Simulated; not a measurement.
Na3Sb, response to strain

The parent structure is Na$_{3}$Sb (space group P6_3/mmc, No. 194; a = 5.3122 Å, c = 9.4529 Å). Axes: x lies along a and z along c of the hexagonal cell.

Strains are applied to the cell and any free atomic positions relax.

Level of theory: Kohn–Sham DFT with the PBEsol functional, run with PAW and 420 eV plane waves, no SOC.

Notes on the quantities. energy relative to the base: free energy F; pressure: mean of the normal stresses, compression positive.

| variant | energy relative to the base | pressure | volume per atom |
|---|---|---|---|
| base | 0 meV/atom | 0.00 GPa | 28.88 Å³ |
| tensor shear ε_xz = +0.80 % | +0.2 meV/atom | 0.01 GPa | 28.88 Å³ |
| tensor shear ε_xz = +1.60 % | +0.8 meV/atom | 0.01 GPa | 28.87 Å³ |
| tensor shear ε_xz = +1.20 % | +0.4 meV/atom | 0.01 GPa | 28.87 Å³ |
| tensor shear ε_xz = +2.00 % | +1.2 meV/atom | 0.02 GPa | 28.87 Å³ |
| tensor shear ε_xz = +0.40 % | +0.1 meV/atom | 0.00 GPa | 28.88 Å³ |

Stability against distortions was not tested.
